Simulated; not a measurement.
The starting structures come from a database of crystals and need not be the phases stable at ambient conditions.

Evanescent states of Y3Sb4Au3 (I-43d, not sure to be the ambient phase, 20 atoms a cell, 24.3 Å³ an atom) along the normal of (110)

All values below come from r2SCAN (plane waves, PAW).

No gap correction and no spin-orbit coupling.

Energies count from the valence-band top; κ is the least over a 4×4 mesh across the current.

| E (eV) | κ (1/Å) | where |
|---|---|---|
| 0.03 | 0.074 | Γ |
| 0.09 | 0.113 | off Γ |
| 0.15 | 0.122 | off Γ |
| 0.21 | ? | off Γ |
| 0.27 | ? | off Γ |
| 0.33 | ? | off Γ |
| 0.39 | ? | Γ |
| 0.45 | ? | Γ |
| 0.51 | ? | Γ |
| 0.57 | ? | Γ |
| 0.63 | 0.092 | Γ |
| 0.69 | 0.073 | Γ |
| 0.75 | 0.045 | Γ |

Complete the blanks.


- 0.21, κ (1/Å): 0.129
- 0.27, κ (1/Å): 0.135
- 0.33, κ (1/Å): 0.139
- 0.39, κ (1/Å): 0.139
- 0.45, κ (1/Å): 0.130
- 0.51, κ (1/Å): 0.119
- 0.57, κ (1/Å): 0.107
